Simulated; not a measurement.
Base system: C in the diamond structure (space group Fd-3m, No. 227; a = 3.5538 Å). Axes: x, y, z lie along the cube axes.

Calculations: PBEsol, PAW, 420 eV (no SOC).

For the base:

| Property | Value |
|---|---|
| Valence-band top at Γ | 0.00, 0.00, 0.00 eV |
| Valley order | a point along ⟨100⟩, about 1.3 Å⁻¹ from Γ 4.03 eV |

Modification: biaxial strain −0.42 %, plane normal [111], relaxed out of plane (Cartesian); in-plane vectors clamped, the third vector and the atoms free.

Task: How does this affect the in-plane stress, valence-band top at Γ and valley order?

Result: The mean in-plane stress (compression positive) amounts to +5.5 GPa; the valence-band top at Γ (three highest levels, from the VBM) goes from 0.00, 0.00, 0.00 eV to 0.00, 0.00, -0.02 eV; the valley order (the lowest conduction-band minima on the path, energy above the VBM, named in the base's zone) changes from a point along ⟨100⟩, about 1.3 Å⁻¹ from Γ 4.03 eV to a point along ⟨100⟩, about 1.3 Å⁻¹ from Γ 4.04 eV (the six ⟨100⟩ valleys stay equivalent by symmetry under this [111] strain).

The levels and masses belong to the bands next to the band gap. Stability against distortions was not tested.
